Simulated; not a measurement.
N vacancy + 1 H in wurtzite AlN: one set of geometries, relaxed with PBE, evaluated (PAW, plane waves to 420 eV, 500 eV under r2SCAN) with PBE, r2SCAN.

Cell and caveats: 96-site cell; 2×2×2 shifted k-points; start: the N site; 1 H on the vacancy's neighbours; charged states image-corrected; energies good to tenths of an eV; relaxed from one start, so a lower configuration may exist; flagged in the runs: a host whose relaxation on this sampling wasn't shown to rest, a strain field that reaches the edge of the cell.

| quantity | PBE | r2SCAN |
|---|---|---|
| host gap (eV) | 4.03 | ___ |
| ε(+2/+1) above the VBM (eV), not thermodynamic with PBE | 2.48 | ___ |
| ε(+1/0) above the VBM (eV), not thermodynamic with PBE | 2.23 | ___ |
| ε(0/−1) above the VBM (eV) | 3.65 | ___ |
| largest moment on one atom at charge +1 (μB) | 0.06 | ___ |
| neutral formation energy against H2 molecule in a box, N2 molecule in a box (eV) | 5.75 | ___ |
| largest moment on one atom at charge −1 (μB) | 0.04 | ___ |

### Question
Given the lower rungs, what does r2SCAN give?

### Answer

- host gap (eV), r2SCAN: 4.67
- ε(+2/+1) above the VBM (eV), not thermodynamic with PBE, nor by these values with r2SCAN, r2SCAN: 2.76
- ε(+1/0) above the VBM (eV), not thermodynamic with PBE, nor by these values with r2SCAN, r2SCAN: 2.71
- ε(0/−1) above the VBM (eV), r2SCAN: 3.98
- largest moment on one atom at charge +1 (μB), r2SCAN: 0.07
- neutral formation energy against H2 molecule in a box, N2 molecule in a box (eV), r2SCAN: 6.46
- largest moment on one atom at charge −1 (μB), r2SCAN: 0.04

The program is a first-principles code.
